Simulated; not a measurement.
# Worked sum: energy of one form of AlN over another

Subject: the energy of one form of AlN over another. The value is E(A) − E(B), in meV per atom.

A: AlN (rock salt, Fm-3m), 2 atoms in the cell; this is a cell whose start was taken from, or built on, an entry of a structure database, and that this text hasn't matched to a measured one.
```xyz
2
Lattice="0.0000 2.0353 2.0353 2.0353 0.0000 2.0353 2.0353 2.0353 0.0000" Properties=species:S:1:pos:R:3 pbc="T T T"
Al     2.0353     2.0353     2.0353
N      0.0000     0.0000     0.0000
```

B: AlN (wurtzite, P6₃mc), 4 atoms in the cell. Conventional cell: a = b = 3.1302 Å, c = 5.0180 Å, α = β = 90.00°, γ = 120.00°.

Method: PAW, neutral cells at 0 K with nuclei at rest, on structures from PBE. The program runs with its default PAW set. A dispersion term (D3(BJ), or D4 for r2SCAN) was computed beside these levels and is taken off wherever the name lacks it. No phonons were computed, so the higher form may be unstable once its symmetry is let go.

Total energies of the cells in eV, at zero smearing width. They compare only within one column; the weights balance every element.

| cell | atoms | weight | PBE |
|---|---|---|---|
| A: AlN (rock salt) | 2 | +2 | -923.91677 |
| B: AlN (wurtzite) | 4 | −1 | -1848.50792 |

PBE: 2 × (-923.91677) − (-1848.50792) = 0.674 eV; dividing by 4 atoms gives 169 meV/atom.

What follows from the PBE value: Against the thermal energy at 300 K, k_BT = 25.9 meV, the difference of 168.6 meV per atom is 6.5 k_BT. To turn the order at 1000 K, where k_BT = 86.2 meV, the higher one would need 2.0 k_B per atom more entropy.
